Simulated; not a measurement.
The structure below was relaxed with PBEsol (PAW, scalar-relativistic without spin-orbit coupling), at pressure 0.3 GPa.

```
NiP
1.0
    4.79964     0.00000     0.00000
    0.00000     6.86847     0.00000
    0.00000     0.00000     5.93645
Ni P
8 8
Direct
  0.98542   0.09932   0.30592
  0.01458   0.90068   0.69408
  0.51458   0.90068   0.80592
  0.48542   0.09932   0.19408
  0.48542   0.40068   0.69408
  0.51458   0.59932   0.30592
  0.01458   0.59932   0.19408
  0.98542   0.40068   0.80592
  0.82455   0.38250   0.44085
  0.17545   0.61750   0.55915
  0.67545   0.61750   0.94085
  0.32455   0.38250   0.05915
  0.32455   0.11750   0.55915
  0.67545   0.88250   0.44085
  0.17545   0.88250   0.05915
  0.82455   0.11750   0.94085
```

Find the space group and the Wyckoff positions.

Space group Pbca (No. 61); a = 4.800 Å, b = 6.868 Å, c = 5.936 Å, α = β = γ = 90.00°

```tsv
atom	site	symmetry	x	y	z
Ni	8c	1	0.4854	0.0993	0.1941
P	8c	1	0.3246	0.3825	0.0591
```

Describe the coordination.

The crystal has 16 atoms in its conventional cell. Lattice parameters: a = 4.800 Å, b = 6.868 Å, c = 5.936 Å, α = β = γ = 90.00°. Ni is coordinated by 5 P at 2.219–2.304 Å and 2 Ni at 2.490 Å. P sees 5 Ni at 2.219–2.304 Å. (Neighbours: up to the widest gap in distance over summed covalent radii, below 1.35, at either atom; cation-cation and far metal-metal contacts left out.) Just past this cutoff each P also has one P neighbour, closer than the Ni–Ni contacts, so the P atoms form pairs.

Load acts through the strain it causes; cell and atoms are relaxed under it. Whether these cells are dynamically stable was not tested. All final runs are without spin polarisation. The cell was made from NiP (space group Pbca, No. 61; non-magnetic) by this change: pressure 0.3 GPa.
